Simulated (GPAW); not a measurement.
**A self-consistent single point of Hg (I4/mmm, 1 atom in the cell) with GPAW**

Method: PBE, GPAW PAW datasets PBE (gpaw-data 1.0.1) (plane waves; GPAW).

The input file:

```python
from ase import Atoms
from ase.units import GPa
from gpaw import GPAW

atoms = Atoms(['Hg'],
              cell=[[-1.830567, 1.830567, 1.869691],
                    [1.830567, -1.830567, 1.869691],
                    [1.830567, 1.830567, -1.869691]],
              positions=[[0.000000, 0.000000, 1.869691]],
              pbc=True)

calc = GPAW(mode={'name': 'pw', 'ecut': 600},
            xc='PBE',
            kpts={'size': (10, 10, 10), 'gamma': True},
            occupations={'name': 'methfessel-paxton', 'width': 0.05, 'order': 0},
            nbands=-7,
            symmetry={'symmorphic': False, 'tolerance': 0.0005},
            maxiter=120,
            txt='-')

atoms.calc = calc

energy = atoms.get_potential_energy()
print('Energy (eV):', round(energy, 6))
forces = atoms.get_forces()
print('Forces (eV/Ang):')
print(forces.round(5))
stress = atoms.get_stress()
print('Stress (GPa, Voigt):', (stress / GPa).round(4))
```

Output (repeated stretches shortened):

```
Input parameters:
  kpts: {gamma: True,
         size: (10, 10, 10)}
  maxiter: 120
  mode: {ecut: 600,
         name: pw}
  nbands: -7
  occupations: {name: methfessel-paxton,
                order: 0,
                width: 0.05}
  symmetry: {symmorphic: False,
             tolerance: 0.0005}
  xc: PBE

species:
  Hg:
    name: Mercury
    Z: 80.0
    valence: 18
    core: 62
    charge: 0.0
    file: Hg.PBE.gz

    # Using partial waves for Hg as LCAO basis

Reference energy: -533155.778727  # eV

Spin-paired calculation

Convergence criteria:
 Maximum [total energy] change in last 3 cyles: 0.0005 eV / valence electron
 Maximum integral of absolute [dens]ity change: 0.0001 electrons / valence electron
 Maximum integral of absolute [eigenst]ate change: 4e-08 eV^2 / valence electron
 Maximum number of scf [iter]ations: 120

Symmetries present (total): 16
Symmetries with fractional translations: 0
1000 k-points: 10 x 10 x 10 Monkhorst-Pack grid + [1/20,1/20,1/20]
102 k-points in the irreducible part of the Brillouin zone
       k-points in crystal coordinates                weights
   0:     0.00000000    0.00000000    0.00000000          1/1000
   1:     0.10000000   -0.10000000    0.00000000          4/1000
   2:     0.10000000   -0.10000000    0.10000000          4/1000
   [... 7 lines left out ...]
          ...
 101:     0.50000000    0.50000000    0.50000000          1/1000

Wave functions: Plane wave expansion
  Cutoff energy: 600.000 eV
  Number of coefficients (min, max): 824, 856
  Pulay-stress correction: 0.000000 eV/Ang^3 (de/decut=0.000000)

Occupation numbers: Methfessel-Paxton:
  width: 0.0500  # eV
  order: 0

Eigensolver

Densities:
  Coarse grid: 20*20*20 grid
  Fine grid: 40*40*40 grid
  Total Charge: 0.000000

Density mixing:
  Method: separate
  Backend: pulay
  Linear mixing parameter: 0.05
  old densities: 5
  Damping of long wavelength oscillations: 50

Hamiltonian:
  XC and Coulomb potentials evaluated on a 40*40*40 grid
  External potential:
    NoExternalPotential

XC parameters: PBE with 2 nearest neighbor stencil

Number of atoms: 1
Number of atomic orbitals: 12
Number of bands in calculation: 16
Number of valence electrons: 18
Bands to converge: occupied

Density initialized from atomic densities
  12 bands from LCAO basis set
  4 bands from random numbers

Atomic positions and initial magnetic moments

Positions:
   0 Hg     0.000000    0.000000    1.869691    ( 0.0000,  0.0000,  0.0000)

Unit cell:
           periodic     x           y           z      points  spacing
  1. axis:    yes   -1.830567    1.830567    1.869691    20     0.1308
  2. axis:    yes    1.830567   -1.830567    1.869691    20     0.1308
  3. axis:    yes    1.830567    1.830567   -1.869691    20     0.1294

  Lengths:   3.193383   3.193383   3.193383
  Angles:  110.047404 110.047404 108.324899

Effective grid spacing dv^(1/3) = 0.1463

     iter     time        total  log10-change:
                         energy   eigst   dens
iter:   1 --:--:--    -0.849767
iter:   2 --:--:--    -0.853989   -1.42  -1.73
iter:   3 --:--:--    -0.881355   -2.42  -1.75
iter:   4 --:--:--    -0.889476   -3.21  -2.20
iter:   5 --:--:--    -0.883665c  -2.70  -2.20
iter:   6 --:--:--    -0.880078   -3.77  -2.59
iter:   7 --:--:--    -0.880136c  -4.40  -3.00
iter:   8 --:--:--    -0.880293c  -4.22  -3.16
iter:   9 --:--:--    -0.880309c  -5.33  -4.02c
iter:  10 --:--:--    -0.880313c  -6.00  -4.13c
iter:  11 --:--:--    -0.880319c  -5.07  -4.16c
iter:  12 --:--:--    -0.880315c  -6.42  -4.01c
iter:  13 --:--:--    -0.880316c  -8.18c -5.08c

Converged after 13 iterations.

Dipole moment: (0.000000, -0.000000, 0.000000) |e|*Ang

Energy contributions relative to reference atoms: (reference = -533155.778727)

Kinetic:        +19.085486
Potential:      -14.873839
External:        +0.000000
XC:              -2.957011
Entropy (-ST):   -0.000350
Local:           -2.134776
SIC:             +0.000000
--------------------------
Free energy:     -0.880491
Extrapolated:    -0.880316

Showing only first 2 kpts
 Kpt  Band  Eigenvalues  Occupancy
  0     7      0.11784    2.00000
  0     8      0.17514    2.00000
  0     9     20.68387    0.00000
  0    10     20.93094    0.00000

  1     7      0.12406    2.00000
  1     8      0.13528    2.00000
  1     9     19.32072    0.00000
  1    10     20.22406    0.00000

Fermi level: 6.52885

No gap
No difference between direct/indirect transitions
Energy (eV): -0.880316

Forces in eV/Ang:
  0 Hg    0.00000    0.00000    0.00000

Stress tensor:
    -0.017992     0.000000    -0.000000
     0.000000    -0.017992    -0.000000
    -0.000000    -0.000000    -0.024788
Stress (GPa, Voigt): [-2.8827 -2.8827 -3.9715 -0.     -0.      0.    ]
```

The run converged in 13 iterations. GPAW prints stress with tension positive.

The starting cell comes from a database of computed structures (which also holds hypothetical and non-ambient phases and stackings), without a prior relaxation at this level. Its lattice was rescaled by a random factor within 2.5 % of one. Spin-orbit coupling is off. With a pressure of about 3 GPa the cell is away from its equilibrium volume at this level.
